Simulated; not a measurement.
Time series of an NVE run of MoS2 (2H layers), cell Mo32S64, with the crystal as the starting point [in the run: it stayed crystalline; density 4.90 g/cm³, volume +2 % from the start crystal's; under uneven stress (diagonal components 0.9 GPa apart)]. All values below come from PBE + D3(BJ) (plane waves, PAW). Free energies are counted from the first row's. On the run's last frame a denser k-mesh moved the forces by 0.039 eV/Å rms, the static pressure by -0.31 GPa and the free energy by -12 meV/atom, which is about how far such values are converged.

| t (fs) | F − F0 (eV) | E_kin (eV) | P (GPa) | gap at the supercell's Γ (eV) |
|---|---|---|---|---|
| 0.0 | 0.000 | 14.978 | -0.26 | 0.63 |
| 42.0 | -2.003 | 16.979 | 0.64 | 0.70 |
| 84.0 | -1.254 | 16.228 | -0.41 | 0.63 |
| 126.0 | -1.004 | 15.980 | 0.71 | 0.65 |
| 168.0 | -0.923 | 15.901 | -0.24 | 0.56 |
| 210.0 | -0.560 | 15.537 | 0.70 | 0.57 |
| 252.0 | -0.338 | 15.318 | -0.14 | 0.61 |
| 294.0 | -1.870 | 16.843 | 0.56 | 0.69 |
| 336.0 | -1.927 | 16.901 | -0.64 | 0.56 |
| 378.0 | -0.340 | 15.318 | 0.99 | 0.64 |
| 420.0 | 0.346 | 14.638 | 0.10 | 0.60 |
| 462.0 | -0.787 | 15.766 | 1.00 | 0.68 |
| 504.0 | -2.866 | 17.837 | -1.01 | 0.64 |
| 546.0 | -0.021 | 14.997 | 1.38 | 0.62 |
| 588.0 | 0.020 | 14.956 | -0.52 | 0.65 |
| 630.0 | -2.538 | 17.514 | 0.84 | 0.73 |
| 672.0 | -2.415 | 17.385 | -0.90 | 0.64 |
| 714.0 | -1.012 | 15.983 | 0.71 | 0.55 |
| 756.0 | -1.920 | 16.896 | -0.58 | 0.70 |
| 798.0 | -0.768 | 15.745 | 1.01 | 0.67 |
| 840.0 | -0.816 | 15.792 | -0.72 | 0.58 |
| 882.0 | -1.485 | 16.462 | 0.91 | 0.58 |
| 924.0 | -1.330 | 16.304 | -0.74 | 0.58 |
| 966.0 | -2.370 | 17.343 | 0.84 | 0.49 |
| 1008.0 | 0.430 | 14.553 | -0.17 | 0.68 |
| 1050.0 | -0.305 | 15.285 | 0.99 | 0.54 |
| 1092.0 | -1.579 | 16.552 | -0.21 | 0.68 |
| 1134.0 | -1.510 | 16.487 | 0.59 | 0.66 |
| 1176.0 | -0.345 | 15.323 | -0.12 | 0.60 |
| 1218.0 | -1.207 | 16.183 | 0.84 | 0.63 |
| 1260.0 | -2.562 | 17.533 | -0.98 | 0.69 |
| 1302.0 | 0.105 | 14.877 | 1.34 | 0.72 |
| 1344.0 | -0.755 | 15.735 | -0.37 | 0.64 |
| 1386.0 | -1.954 | 16.924 | 0.67 | 0.76 |

Estimate the mean temperature and pressure of the run and judge its energy conservation.

With 3N − 3 = 285 degrees of freedom, T = 2⟨E_kin⟩/((3N − 3)k_B) = 1313 ± 1 K over all steps; mean pressure 0.21 ± 0.04 GPa; F + E_kin drifts by 0.00 meV/atom per ps, negligible against the kinetic energy. The gap at the supercell's Γ point averages 0.64 eV.
